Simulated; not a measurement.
Consider Al-vacancy pair (Al on one host Ru site, one Ru site vacant) in hcp Ru, neutral cell. Computed with PBE, PAW (plane waves to 420 eV).

36-site cell at the relaxed PBE lattice, a 2×2×2 k-point mesh shifted by half a step along c, smearing 0.10 eV, spin-restricted, no finite-size correction. Static, classical nuclei. Forms of the defect that were not tried may lie lower. The start lies 0.09 eV above the lowest site run (PBE) on a 4×4×4 mesh and 0.19 eV above it on the 2×2×2 mesh, so this offset is not converged with the mesh.

Barriers: single points on a 4×4×4 k-point mesh shifted by half a step along c at the bands' geometries.

The step: the Al atom itself jumps into the vacancy (Al-vacancy distance between ideal sites 2.72 Å throughout); the atom moves 2.66 Å along (-0.98, 0.00, 0.00) of the unit cell; the moving atom starts with neighbours 5 Ru at 2.68, Ru at 2.69, Ru at 2.73, Ru at 2.75, 2 Ru at 2.77, Ru at 2.78 Å and ends with 5 Ru at 2.68, Ru at 2.69, Ru at 2.73, Ru at 2.75, 2 Ru at 2.77, Ru at 2.78 Å.

Problem. Predict the migration barrier of this step from PBE, PAW.

Solution. 0.74 eV, the same both ways. At the saddle the moving atom has neighbours Ru at 2.42, 2 Ru at 2.46, Ru at 2.61, 4 Ru at 2.89 Å. The saddle point's order was not checked, and it lies on a symmetry element of the cell, where a band can be held.
